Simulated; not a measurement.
Base system: Ge$_{2}$Sb$_{2}$Te$_{5}$ (Kooi stacking, with Ge in the inner and Sb in the outer cation layers; space group P-3m1, No. 164; a = 4.267 Å, c = 17.621 Å).

Computed with an electronic-structure code, r2SCAN, PAW, cutoff 500 eV, no spin-orbit coupling, earlier PAW set.

Before the change:

```
Property                                  Value
---------------  ------------------------------
Band gap                                0.52 eV
Volume per atom                        30.87 Å³
Gap character    indirect, Γ → K–Γ (87 % along)
c/a ratio                                 4.129
```

Perturbation: cell and atoms relaxed at a pressure of 2.1 GPa.

Predict the new band gap, volume per atom, gap character and c/a ratio.

The band gap drops by 0.37 eV to 0.15 eV; the volume per atom shrinks by 1.796 Å³, from 30.87 Å³ to 29.08 Å³; the gap character goes from indirect, Γ → K–Γ (87 % along) to direct at Γ; the c/a ratio shrinks by 0.094, from 4.129 to 4.035.

Spin-orbit coupling, missing from the scalar runs, can matter with Sb and Te. Load acts through the strain it causes; cell and atoms are relaxed under it. No dispersion correction was added, which matters for the weakly bonded Te–Te gap between the blocks and so for the response to pressure. Whether these cells are dynamically stable was not tested. A zero or small gap of Ge2Sb2Te5 under pressure 2.1 GPa can be the functional's error rather than a property of the material.
